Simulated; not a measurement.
End structure of Si on the (0001) surface of wurtzite GaN (2x2 with 3 H on 4 top atoms; a constructed slab, bottom: 3 H on 4 bottom sites), one in a cell of 36 Å², started at the site 'hollow H':

Host crystal: wurtzite GaN, with a band gap (PBE, scalar-relativistic without spin-orbit coupling).

```xyz
47
Lattice="6.4370 0.0000 0.0000 -3.2185 5.5746 0.0000 0.0000 0.0000 33.0000" Properties=species:S:1:pos:R:3 pbc="T T T"
N      1.6121     0.9274    10.7319
N      4.8248     0.9274    10.7315
N      0.0000     3.7197    10.7315
N      3.2184     3.7164    10.6574
Ga    -0.0001     1.8583    11.3569
Ga     3.2186     1.9411    11.3198
Ga    -1.6810     4.6039    11.3198
Ga     1.6809     4.6041    11.3201
N      0.0000     1.8582    13.3003
N      3.2185     1.8582    13.3003
N     -1.6092     4.6455    13.3003
N      1.6092     4.6455    13.3003
Ga     1.6092     0.9291    13.9466
Ga     4.8277     0.9291    13.9466
Ga     0.0000     3.7164    13.9466
Ga     3.2185     3.7164    13.9466
N      1.6071     0.9303    15.9103
N      4.8298     0.9281    15.9158
N      0.0018     3.7151    15.9158
N      3.2166     3.7175    15.9177
Ga     0.0016     1.8573    16.5575
Ga     3.2178     1.8649    16.5751
Ga    -1.6154     4.6428    16.5753
Ga     1.6147     4.6424    16.5729
N      0.0063     1.8549    18.5045
N      3.2172     1.8729    18.5563
N     -1.6228     4.6394    18.5565
N      1.6171     4.6412    18.5417
Ga     1.6000     0.9345    19.1732
Ga     4.8438     0.9315    19.1760
Ga     0.0059     3.7020    19.1755
Ga     3.2041     3.7245    19.2538
N      1.5974     0.9361    21.1451
N      4.8592     0.9378    21.1093
N      0.0086     3.6854    21.1090
N      3.1983     3.7280    21.3410
Ga    -0.0089     1.8637    21.8673
Ga     3.2411     1.7968    21.7493
Ga    -1.5446     4.6567    21.7483
Ga     1.5097     4.7030    21.9833
H      1.5967     0.9364     9.7060
H      4.8403     0.9363     9.7056
H      0.0000     3.7019     9.7056
H     -0.0226     1.8742    23.4468
H      3.2727     1.3049    23.5085
H     -1.1049     4.8733    23.5084
Si     0.3517     5.3696    24.1365
```

Model: 47-atom slab, 13.8 Å thick at the start with caps and adatoms under the adsorbate (thin: gaps and levels are the slab's own), 4x4x1 mesh, Fermi-Dirac 0.01 eV, dipole correction, 23 atoms held, the rest relaxed; no symmetry held; spin-polarised, no spin-orbit, no U, no dispersion correction. The starting moment vanished. At the end it is bonded to Ga + 2 H. In PBE it is, or lies within 0.03 eV of, the lowest of the starts that converged.

A negative adsorption energy means that the adsorbate is more stable on the surface than in its reference.

Problem. What adsorption energy against an atom of silicon does PBE give?

Solution. 108 kJ/mol

Problem. Give the gap of the slab on its k-mesh at the level PBE.

Solution. 0.99 eV

Problem. What is the computed change of the step from the bottom to the top vacuum level, against the clean slab (PBE)?

Solution. -0.36 eV

Problem. Give the highest filled level below the top vacuum level at the level PBE.

Solution. 5.47 eV
